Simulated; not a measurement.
Band offsets of CdS less ZnS at a (10-10) junction, both in the wurtzite type (ZnS held in this type, which need not be the stable form) on the lattice of ZnS, plain interfaces, from a 4/4 superlattice relaxed at PBE. Every level ran on that geometry; hybrids on coarser meshes.

Values marked by level come from PBE (plane waves to 420 eV, PAW); PBE with spin-orbit coupling (plane waves to 420 eV, PAW); HSE06 (plane waves to 420 eV, PAW); HSE06 with spin-orbit coupling (plane waves to 420 eV, PAW). Geometries and values that name no level are of the first. Values not marked SOC have no spin–orbit coupling; PBE gaps are too small against experiment. Its k-point mesh 6×4×1, Fermi–Dirac width 0.01 eV. HSE06 ran on meshes of its own (5×3×3, 5×3×1, 5×3×2); its edges and gaps are taken over the mesh and over extra points off it, mostly where PBE has its edges.

| level | valence offset (eV) | conduction offset (eV) | alignment |
|---|---|---|---|
| PBE | +0.34 | -0.86 | type I |
| PBE+SOC | +0.32 | -0.86 | type I |
| HSE06 edges, PBE line-up | [?] | [?] | [?] |
| HSE06 | [?] | [?] | – |
| HSE06+SOC edges, PBE+SOC line-up | [?] | [?] | [?] |

Task: Fill in the missing entries.

Result: 
- HSE06 edges, PBE line-up, valence offset (eV): +0.42
- HSE06 edges, PBE line-up, conduction offset (eV): -0.98
- HSE06 edges, PBE line-up, alignment: type I
- HSE06, valence offset (eV): +0.38
- HSE06, conduction offset (eV): -1.02
- HSE06+SOC edges, PBE+SOC line-up, valence offset (eV): +0.41
- HSE06+SOC edges, PBE+SOC line-up, conduction offset (eV): -0.97
- HSE06+SOC edges, PBE+SOC line-up, alignment: type I

Against the last row, PBE's valence offset differs by -0.07 eV and its conduction offset by +0.11 eV (PBE less that row).
